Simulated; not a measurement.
Step 1 of the relaxation of H interstitial in fcc Cu, charge 0: positions (Å) and forces (eV/Å). All values below come from PBE, PAW (plane waves to 420 eV). 6×6×6 shifted k-points, no spin polarisation. The relaxation began from host sites. No random moves were made, so the site's symmetry is held. Other starts of this defect can end lower.

```
33
Lattice="7.2568 0.0000 0.0000 0.0000 7.2568 0.0000 0.0000 0.0000 7.2568" Properties=species:S:1:pos:R:3:forces:R:3 pbc="T T T"
Cu     0.0000     0.0000     0.0000   -0.0670   -0.0670   -0.0670
Cu     0.0000     1.8142     1.8142   -0.4720    0.0000    0.0000
Cu     1.8142     0.0000     1.8142    0.0000   -0.4720    0.0000
Cu     1.8142     1.8142     0.0000    0.0000    0.0000   -0.4720
Cu     0.0000     0.0000     3.6284   -0.0670   -0.0670    0.0670
Cu     0.0000     1.8142     5.4426   -0.0068    0.0000    0.0000
Cu     1.8142     0.0000     5.4426    0.0000   -0.0068    0.0000
Cu     1.8142     1.8142     3.6284    0.0000    0.0000    0.4720
Cu     0.0000     3.6284     0.0000   -0.0670    0.0670   -0.0670
Cu     0.0000     5.4426     1.8142   -0.0068    0.0000    0.0000
Cu     1.8142     3.6284     1.8142    0.0000    0.4720    0.0000
Cu     1.8142     5.4426     0.0000    0.0000    0.0000   -0.0068
Cu     0.0000     3.6284     3.6284   -0.0670    0.0670    0.0670
Cu     0.0000     5.4426     5.4426   -0.0082    0.0000    0.0000
Cu     1.8142     3.6284     5.4426    0.0000    0.0068    0.0000
Cu     1.8142     5.4426     3.6284    0.0000    0.0000    0.0068
Cu     3.6284     0.0000     0.0000    0.0670   -0.0670   -0.0670
Cu     3.6284     1.8142     1.8142    0.4720    0.0000    0.0000
Cu     5.4426     0.0000     1.8142    0.0000   -0.0068    0.0000
Cu     5.4426     1.8142     0.0000    0.0000    0.0000   -0.0068
Cu     3.6284     0.0000     3.6284    0.0670   -0.0670    0.0670
Cu     3.6284     1.8142     5.4426    0.0068    0.0000    0.0000
Cu     5.4426     0.0000     5.4426    0.0000   -0.0082    0.0000
Cu     5.4426     1.8142     3.6284    0.0000    0.0000    0.0068
Cu     3.6284     3.6284     0.0000    0.0670    0.0670   -0.0670
Cu     3.6284     5.4426     1.8142    0.0068    0.0000    0.0000
Cu     5.4426     3.6284     1.8142    0.0000    0.0068    0.0000
Cu     5.4426     5.4426     0.0000    0.0000    0.0000   -0.0082
Cu     3.6284     3.6284     3.6284    0.0670    0.0670    0.0670
Cu     3.6284     5.4426     5.4426    0.0082    0.0000    0.0000
Cu     5.4426     3.6284     5.4426    0.0000    0.0082    0.0000
Cu     5.4426     5.4426     3.6284    0.0000    0.0000    0.0082
H      1.8142     1.8142     1.8142    0.0000    0.0000    0.0000
```

The cell's energy here lies 0.060 eV above the relaxed end, reached after 4 steps.
